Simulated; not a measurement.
Start from GeO2 in the rutile structure (space group P4_2/mnm, No. 136).

```
GeO2
1.0
    4.41054     0.00000     0.00000
    0.00000     4.41054     0.00000
    0.00000     0.00000     2.87016
Ge O
2 4
Direct
  0.00000   0.00000   0.00000
  0.50000   0.50000   0.50000
  0.30600   0.30600   0.00000
  0.80600   0.19400   0.50000
  0.19400   0.80600   0.50000
  0.69400   0.69400   0.00000
```

Cartesian axes are those of the cell as printed.

The values are results of Kohn–Sham DFT with the r2SCAN functional, run with PAW and 500 eV plane waves, spin-orbit coupling left out, not measurements.

For the base:

```
Item                                  Result
---------------------  ---------------------
Band gap                             2.51 eV
Valence-band top at Γ  0.00, -0.82, -0.82 eV
```

Modification: uniaxial strain ε_xx = +2.49 %, all other strain components held at zero; the atoms relax in the strained cell.

Question: Estimate the effect on the band gap.

Answer: The band gap shrinks by 0.24 eV (2.51 eV → 2.27 eV).

Question: Estimate the effect on the valence-band top at Γ.

Answer: The valence-band top at Γ (three highest levels, from the VBM) goes from 0.00, -0.82, -0.82 eV to 0.00, -0.72, -0.85 eV.

Stability against distortions was not tested.
